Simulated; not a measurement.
The reference is CaTiO3 in the cubic perovskite structure (space group Pm-3m, No. 221; a model cell).

```yaml
crystal:
  lattice:
    - [3.85222, 0.00000, 0.00000]
    - [0.00000, 3.85222, 0.00000]
    - [0.00000, 0.00000, 3.85222]
  atoms:
    - { symbol: Ca, position: [0.00000, 0.00000, 0.00000] }
    - { symbol: Ti, position: [0.50000, 0.50000, 0.50000] }
    - { symbol: O, position: [0.00000, 0.50000, 0.50000] }
    - { symbol: O, position: [0.50000, 0.50000, 0.00000] }
    - { symbol: O, position: [0.50000, 0.00000, 0.50000] }
```

Cartesian axes are those of the cell as printed.

All numbers come from r2SCAN, no SOC.

Now apply this change: the cell is compressed by 1.11 % along z with no lateral relaxation; the atoms relax in the strained cell.

Task: Predict the stress tensor and what it implies for the stiffness.

Result: Stress of the strained cell less that of the base (GPa, compression positive):
```
   1.20    0.00    0.00
   0.00    1.20    0.00
   0.00    0.00    4.39
```

Then −Δσ_ii/ε with ε = -0.0111 gives relaxed-ion elastic constants: C33 ≈ 395 GPa, C13 ≈ 108 GPa and C23 ≈ 108 GPa.

Whether these cells are dynamically stable was not tested. The final runs are not spin-polarised. Many cubic perovskites are stable only at high temperature; tilts and polar distortions were not tested.
